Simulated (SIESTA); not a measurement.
SIESTA run on a (001) slab of NaF (cut from a parent of space group no. 225; 8 atoms in the cell): self-consistent single point.

Computed with SIESTA 5.4.2 with GGA PBE, numerical atomic orbitals TZP, PseudoDojo PBE standard norm-conserving potentials (rewritten from UPF to PSML).

```
NaF
1.0
    3.28373     0.00000     0.00000
   -3.28373     3.28373     0.00000
    0.00000     0.00000    20.96580
F Na
4 4
Direct
  0.00000   0.50000   0.44462
  0.00000   0.00000   0.33388
  0.00000   0.50000   0.66612
  0.00000   0.00000   0.55537
  0.00000   0.00000   0.44462
  0.00000   0.50000   0.33388
  0.00000   0.00000   0.66612
  0.00000   0.50000   0.55537
```

Reference input (self-consistent single point, DFT, GGA PBE, numerical atomic orbitals TZP, PseudoDojo PBE standard norm-conserving potentials (rewritten from UPF to PSML)): XC.functional = GGA; XC.authors = PBE; potentials = PseudoDojo PBE standard; PAO.BasisSize = TZP; PAO.EnergyShift = 0.005 Ry; MeshCutoff = 400 Ry; kgrid.MonkhorstPack = 5 5 1; OccupationFunction = FD; ElectronicTemperature = 116.05 K; MaxSCFIterations = 150; SCF.Mixer.Method = Broyden; SCF.Mixer.Weight = 0.25. This run's input differs from it in these lines:

```diff
@@ -32,3 +32,3 @@
 PAO.EnergyShift              0.005 Ry
-MeshCutoff                   400 Ry
+MeshCutoff                   280 Ry
 %block kgrid.MonkhorstPack
```

Log, with long lists cut:

```
        iscf     Eharris(eV)        E_KS(eV)     FreeEng(eV)     dDmax    Ef(eV) dHmax(eV)
   scf:    1    -7661.834774    -7665.461491    -7665.461491  1.222907 -7.814518  9.537792
   scf:    2    -7670.626772    -7668.447802    -7668.447802  0.254081 -7.653162  4.383066
   scf:    3    -7668.978118    -7668.966934    -7668.966934  0.206344 -7.590549  0.537203
   scf:    4    -7669.002392    -7669.008908    -7669.008908  0.111838 -7.599698  0.561528
   scf:    5    -7669.020284    -7669.015972    -7669.015972  0.016872 -7.590740  0.180761
   [... 6 lines left out ...]
   scf:   12    -7669.016525    -7669.016525    -7669.016525  0.000022 -7.561352  0.000114
   scf:   13    -7669.016525    -7669.016525    -7669.016525  0.000017 -7.561328  0.000077
   scf:   14    -7669.016525    -7669.016525    -7669.016525  0.000011 -7.561326  0.000057
   scf:   15    -7669.016525    -7669.016525    -7669.016525  0.000009 -7.561320  0.000043
SCF Convergence by DM+H criterion
max |DM_out - DM_in|         :     0.0000092342
max |H_out - H_in|      (eV) :     0.0000428236
SCF cycle converged after 15 iterations

Using DM_out to compute the final energy and forces

siesta: E_KS(eV) =            -7669.0165

siesta: E_KS - E_eggbox =     -7669.0165

siesta: Atomic forces (eV/Ang):
     1   -0.000000   -0.000000   -0.014934
     2   -0.000000    0.000000   -0.117038
     3   -0.000000   -0.000000    0.116910
     4   -0.000000    0.000000    0.015091
     5    0.000000    0.000000   -0.036978
     6   -0.000000   -0.000000    0.087115
     7    0.000000    0.000000   -0.087253
     8   -0.000000   -0.000000    0.037248
   Tot   -0.000000    0.000000    0.000163
   Max    0.117038
   Res    0.043672    sqrt( Sum f_i^2 / 3N )
   Max    0.117038    constrained

   [... lines left out ...]
siesta: FreeEng =     -7669.016525
   [... lines left out ...]

siesta: Cell volume =        226.071244 Ang**3

siesta: Pressure (static):
siesta:                Solid            Molecule  Units
siesta:          -0.00002736         -0.00003263  Ry/Bohr**3
siesta:          -0.00251192         -0.00299635  eV/Ang**3
siesta:          -4.02454743         -4.80067510  kBar

siesta: Electric dipole (a.u.)  =   -0.000000    0.000000    0.000001
siesta: Electric dipole (Debye) =   -0.000000    0.000000    0.000002
```

The run converged in 15 iterations. Against the reference run the free energy drops by 1.2 meV/atom, the largest force hardly changes (0.116 to 0.117 eV/Å), but smaller ones are not converged at the coarser mesh (on atom 5, an inner Na, from 0.006 to 0.037 eV/Å), and the gap on the mesh stays at 5.595 eV.

The starting cell has typed, rounded lattice constants, without a prior relaxation at this level. The slab is cut from that crystal, and its faces are unrelaxed. Its lattice was rescaled by up to half a per cent. Spin polarisation is off, which suits this closed-shell insulator; a gap of a slab can lie between surface states. Values carry the incompleteness of an atom-centred basis.

Cost on one core of a shared machine: roughly 2 min.
